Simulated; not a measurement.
Given:

End structure of the (111) surface of fcc Cu in its 1x1 cell, outermost plane spacing 2.10 Å in the ideal cut:

```xyz
6
Lattice="2.5668 0.0000 0.0000 -1.2834 2.2229 0.0000 0.0000 0.0000 26.5000" Properties=species:S:1:pos:R:3 pbc="T T T"
Cu     0.0000     1.4819     8.0328
Cu     1.2834     0.7410    10.1104
Cu     0.0000     0.0000    12.2012
Cu     0.0000     1.4819    14.2988
Cu     1.2834     0.7410    16.3896
Cu     0.0000     0.0000    18.4672
```

Set-up: 6 atoms, 10.5 Å thick at the start (thin: gaps and levels are the slab's own); mesh 17x17x1; 0.1 eV smearing; dipole correction on; single point; on the structure that PBE left under its start's symmetry; no spin, no spin-orbit, no U.

Q: Predict the work function of the top face from r2SCAN, at the PBE geometry run with an electronic-structure code.

A: 4.83 eV

Q: What is the computed surface energy (mean of both faces) (r2SCAN, at the PBE geometry)?

A: 1.59 J/m²
